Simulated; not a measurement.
Model: Si(111) 1x1 surface, 6 top atoms, 3 bilayers, bottom bilayer H-capped and fixed, every top atom capped by H; cell 11.5 x 6.6 Å; one H replaced by OH; about 9 Å thick over its heavy atoms, 18 atoms held. The numbers are results of PBE-D3(BJ) (plane waves to 420 eV, PAW), not measurements. k mesh 1 x 2 x 1. The slab states were run without spin polarisation. No spin-orbit coupling. Slab thickness, cell and mesh are as stated and are not converged limits. Energies are static: no zero-point or thermal part. Relaxed states are local minima reached from one prepared geometry each.

One HfCl4 a cell is brought to Si(111):H with one OH. Relaxed result near the molecule:

```csv
atom,x (Å),y (Å),z (Å)
H(15),1.835,3.295,11.008
H(30),3.745,0.046,11.027
H(45),7.710,-0.058,11.000
O(47),6.062,3.525,11.193
H(48),6.915,3.983,11.373
Hf(a0),5.567,3.182,13.476
Cl(a1),3.560,4.271,12.973
Cl(a2),5.340,3.036,15.779
Cl(a3),7.652,4.338,13.479
Cl(a4),5.603,0.907,12.952
```

Q: What is the adsorption energy against the free HfCl4 and the slab before, and how much of it is dispersion?

A: -0.83 eV (negative: bound); the D3 term gives -0.63 eV of it. Bonds to the surface: O(47)-Hf(a0) 2.36 Å.
